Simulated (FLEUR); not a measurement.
Worked example: self-consistent single point of CrFe₃ (Pm-3m, 4 atoms in the cell) in FLEUR.

Level of theory: PBEsol, all-electron FLAPW (FLEUR), scalar-relativistic valence.

```
CELL_PARAMETERS angstrom
      3.47885     0.00000     0.00000
      0.00000     3.47885     0.00000
      0.00000     0.00000     3.47885
ATOMIC_POSITIONS crystal
  Cr 0.00000 0.00000 0.00000
  Fe 0.00000 0.50000 0.50000
  Fe 0.50000 0.00000 0.50000
  Fe 0.50000 0.50000 0.00000
```
Moments meant for the start (each program seeds them in its own way; μB, in the order of the atoms Cr Fe Fe Fe): 3.0 4.0 4.0 4.0.

Reference input (self-consistent single point, DFT, LDA (Perdew-Zunger), all-electron FLAPW (FLEUR), scalar-relativistic valence): Kmax = 3.6 1/bohr; GmaxXC = 12.6 1/bohr; xcFunctional = pz; jspins = 2; l_soc = F; mode = hist; fermiSmearingEnergy = 0.00367493 Htr; mesh (inpgen div1-3) = 9 9 9; inpgen gamma flag = false; Gmax = 12.6 1/bohr; numbands = 0; maxIterBroyd = 99. This run's input differs from it in these lines:

```diff
@@ -16,3 +16,3 @@
 &comp jspins=2 /
-&exco xctyp='pz' /
+&exco xctyp='PBEs' /
 &kpt div1=9 div2=9 div3=9 /
@@ -29,3 +29,3 @@
       <coreElectrons ctail="T" frcor="F" kcrel="0" coretail_lmax="0"/>
-      <xcFunctional name="pz" relativisticCorrections="F"/>
+      <xcFunctional name="PBEs" relativisticCorrections="F"/>
       <magnetism jspins="2"/>
```

Log, with long lists cut:

```
 Iteration:     1   Distance:      74.13213398 me/bohr^3
 Iteration:     2   Distance:      56.88280720 me/bohr^3
 Iteration:     3   Distance:      36.91037040 me/bohr^3
 Iteration:     4   Distance:      42.75997815 me/bohr^3
 Iteration:     5   Distance:      36.12451289 me/bohr^3
   [... 30 lines left out ...]
 Iteration:    36   Distance:       0.00042218 me/bohr^3
 Iteration:    37   Distance:       0.00008706 me/bohr^3
 Iteration:    38   Distance:       0.00016280 me/bohr^3
 Iteration:    39   Distance:       0.00000883 me/bohr^3
 Run finished successfully
 Stop message:
   Structural relaxation: Done

[file out, last iteration]
             iter=     40
[...]
          total density-effective poten   -7.7347572775E+03
          total charge density-energy d   -2.1196251889E+02
 Updated energy parameters for spin:           1
 Updated energy parameters for spin:           2
[...]
 fermi energy and band-weighting factors:

[...]
FERMIE:
          first approx. to ef    (T=0)  :   0.441936 htr   (energy of the highest occ. eigenvalue)
          number of occ. states  (T=0)  :       2144
          first approx. to seigv (T=0)  : -44.231032 htr
          sum of weights of occ. states :  62.027435
          sum of semicore charge        :   0.000000 e
FERHIS:  Fermi-Energy by histogram:
          bandgap                     :   0.000025 htr
   [... lines left out ...]
          charge neutrality (T=0)     :   0.027435    (zero if the highest occ. eigenvalue is "entirely" occupied)
     EF_NEWTON:  Adjust Fermi-Energy by Newton-Method.
 Direct bandgap for spin            1 :    6.4570901634570799E-003  Htr
 Direct bandgap for spin            2 :    3.4785690620824927E-003  Htr
 ---->    free energy=                     -4864.7528616332 htr
   [... lines left out ...]
 ***** TOTAL FORCES ON ATOMS *****
 TOTAL FORCE FOR ATOM TYPE=  1  X=  0.000   Y=  0.000   Z=  0.000
                       FX_TOT= 0.000000 FY_TOT= 0.000000 FZ_TOT= 0.000000
 TOTAL FORCE FOR ATOM TYPE=  2  X=  0.000   Y=  3.287   Z=  3.287
                       FX_TOT= 0.000000 FY_TOT= 0.000000 FZ_TOT= 0.000000
 Structural relaxation: Done
```

The run converged in 39 iterations. FLEUR gives forces in its relaxation mode, with a further iteration, so its stop message speaks of a relaxation. Against the reference run the size of the net moment goes from 0.29 to 0.48 μB/atom. Both runs left the parallel start and ended ferrimagnetic, with Cr antiparallel to Fe (site moments here: Cr −1.19, Fe 1.07 μB; in the reference run: Cr −0.51, Fe 0.56 μB).

The starting cell comes from a database of computed structures (which also holds hypothetical and non-ambient phases and stackings), without a prior relaxation at this level. Its lattice was rescaled by a random factor within 2.5 % of one. The magnetic order is the one reached from the typed start; others were not searched systematically. Values depend on the basis (sphere radii, cutoffs, local orbitals), which need not be converged. The log's line on a gap gives a spacing of levels on this mesh, which the program prints for metals too.

Cost on one core of a shared machine: roughly 4 min.
